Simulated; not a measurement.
DFT, PBE, plane waves, the program's default PAW files: Cs2SnI6 (from the phase in space group 225, mp-27636) (SnI6Cs2), 9 atoms. Basis and mesh were picked for this test and aren't claimed converged.

- cell: 8.33, 8.33, 8.33 Å; 60, 60, 60°
- task: single point
- k mesh: 4×4×4
- hamiltonian.xc: pbe
- kind of files: paw
- scf.occupations.method: fermi_dirac
- scf.occupations.width: 0.05 eV
- output.forces: true
- binding of workers (--pin): off
- k-point pools (--kpoint-pools): 1
- memory maximum (--max-ram): 8GiB
- accuracy: medium (default)
- basis.precision: auto (default)
- basis.xc_grid: 2 (default)
- scf.mixing.algorithm: auto (default)
- scf.mixing.preconditioner: auto (default)
- scf.convergence.dr2_threshold: 4.08621e-07 (default)
- scf.lower_state_search: light (default)
- k-points after symmetry: 8
- bands at the start: 76
- electrons: 134
- plane waves at Γ: 7943
- cutoff (eV): 420
- FFT grid: 60×60×60
- symmetry operations: 48

One run each.

All on 4 threads. Base settings, kept where nothing else is said: scf.eigensolver.kind = auto (default), scf.eigensolver.mixed_precision = false (default), scf.eigensolver.cushion = auto (default), scf.eigensolver.full_accuracy = false (default), scf.algorithm = auto (default) (scf.eigensolver.max_subspace_factor, scf.eigensolver.real_solve not set). The settings tried:
- scf.eigensolver.mixed_precision = true
- the base settings
- scf.eigensolver.full_accuracy = true
- scf.eigensolver.kind = davidson, scf.eigensolver.max_subspace_factor = 2
- scf.eigensolver.kind = davidson
- scf.algorithm = direct_min
- scf.eigensolver.kind = davidson, scf.eigensolver.cushion = true
- scf.eigensolver.kind = davidson, scf.eigensolver.mixed_precision = true
- scf.algorithm = density_mixing
- scf.eigensolver.real_solve = false
- scf.eigensolver.kind = davidson, scf.eigensolver.max_subspace_factor = 6

Task: Name the extremes by applications of H to a band: fewest, most, and any that don't converge.

Result: Fewest applications of H to a band, with those close behind: scf.eigensolver.real_solve = false (9242); the base settings (9293); scf.algorithm = density_mixing (9293). Most among those that reach the base run's result: scf.algorithm = direct_min (31247). All converged.

```tsv
setting	applications of H to a band	SCF iterations (all cycles of the run, searches included)	end
scf.eigensolver.real_solve = false	9242	6	converged
the base settings	9293	6	converged
scf.algorithm = density_mixing	9293	6	converged
scf.eigensolver.kind = davidson, scf.eigensolver.max_subspace_factor = 6	12394	6	converged
scf.eigensolver.kind = davidson, scf.eigensolver.mixed_precision = true	12613	6	converged
scf.eigensolver.mixed_precision = true	12613	6	converged
scf.eigensolver.kind = davidson	12650	6	converged
scf.eigensolver.kind = davidson, scf.eigensolver.cushion = true	13504	6	converged
scf.eigensolver.kind = davidson, scf.eigensolver.max_subspace_factor = 2	14857	6	converged
scf.eigensolver.full_accuracy = true	19836	6	converged
scf.algorithm = direct_min	31247	6	converged
```

An iteration's cost differs between solvers, so these counts don't give the time.

Keys are those of the program.
